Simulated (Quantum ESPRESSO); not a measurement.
Quantum ESPRESSO 7.5, DFT, PBE, plane waves, SSSP 1.1.2 efficiency PBE: unreconstructed Ge(100) slab of 5 layers, 1x1 (Ge5), unrelaxed, 5 atoms. Basis and mesh were picked for this test and aren't claimed converged.

```json
{
  "cell": "4.00, 4.00, 19.66 Å; 90, 90, 90°",
  "task": "scf",
  "k mesh": "4×4×1",
  "ecutwfc": "45 Ry",
  "ecutrho": "360 Ry",
  "occupations": "smearing",
  "smearing": "mv",
  "degauss": "0.02 Ry",
  "conv_thr": "5e-09 Ry",
  "tprnfor": "true",
  "tstress": "false",
  "k-point pools (-nk)": "2",
  "diagonalization": "david (default)",
  "mixing_mode": "plain (default)",
  "mixing_beta": "0.7 (default)",
  "mixing_ndim": "8 (default)",
  "k-points computed": "6",
  "bands": "42",
  "electrons": "70",
  "G-vectors of the density": "244953",
  "FFT grid": "48×48×225",
  "symmetry_operations": "8"
}
```

Machine: one whole node, AMD EPYC (Zen 5), 96 cores on 1 socket, no SMT, 12 L3 cache groups; 94 cores' worth of CPU time may be used.

Wall times, medians of two to five repeats, each run alone on the node (launch to exit). Processes are pinned to neighbouring cores unless said otherwise. The times hold for this build (conda-forge: Open MPI 5.0, OpenMP, OpenBLAS 0.3.34 (pthreads), FFTW, ScaLAPACK, ELPA). Scratch files lie in a memory file system.

Started as
```bash
OMP_NUM_THREADS=1 mpirun -np 32 pw.x -nk 2 -in pw.in
```
(32 ranks, mixing_mode = plain (default), mixing_beta = 0.7 (default)) it takes 2.6 s and 9 SCF iterations.

**Question.** What happens to the run time with mixing_mode = TF, mixing_beta = 0.4?

**Answer.** About 4.2 s (3 runs within 1 %): 1.6× as long. SCF iterations go from 9 to 22. Change in the result: energy under 0.001 meV/atom, forces (largest component) 2.6 meV/Å.
